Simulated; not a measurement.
**PbO: response to strain**

Consider PbO (space group P4/nmm, No. 129; a = 4.0342 Å, c = 4.9937 Å; layered, stacked along the Cartesian z axis). Axes: x, y, z lie along a, b, c of the conventional cell.

Strains are applied to the cell and any free atomic positions relax; under biaxial strain the out-of-plane vector relaxes too.

Calculations: unnamed code, PBE-D3(BJ), PAW, cutoff 420 eV, without spin-orbit coupling.

Notes on the quantities. in-plane stress: mean in-plane stress (compression positive); band gap: an upper bound: an edge found on the path is not a true extremum; the base alone.

| change | out-of-plane strain | in-plane stress | band gap |
|---|---|---|---|
| base | – | – | 1.27 eV |
| biaxial strain +0.60 %, plane normal [001], relaxed out of plane | -0.86 % | -0.6 GPa | 1.30 eV |
| biaxial strain +1.20 %, plane normal [001], relaxed out of plane | … | … | 1.34 eV |
| biaxial strain +1.80 %, plane normal [001], relaxed out of plane | -2.70 % | -1.8 GPa | 1.37 eV |
| biaxial strain +2.40 %, plane normal [001], relaxed out of plane | … | -2.3 GPa | 1.41 eV |
| biaxial strain +3.00 %, plane normal [001], relaxed out of plane | -4.64 % | … | 1.43 eV |

Q: Fill in the withheld entries from the trend.

A: 
- biaxial strain +1.20 %, plane normal [001], relaxed out of plane, out-of-plane strain: -1.74 %
- biaxial strain +1.20 %, plane normal [001], relaxed out of plane, in-plane stress: -1.2 GPa
- biaxial strain +2.40 %, plane normal [001], relaxed out of plane, out-of-plane strain: -3.66 %
- biaxial strain +3.00 %, plane normal [001], relaxed out of plane, in-plane stress: -2.7 GPa

With Pb present, leaving out spin-orbit coupling can change the band edges. Stability against distortions was not tested. The program warned that a D3 coordination switch lies within reach, so dispersion energies are less smooth here.
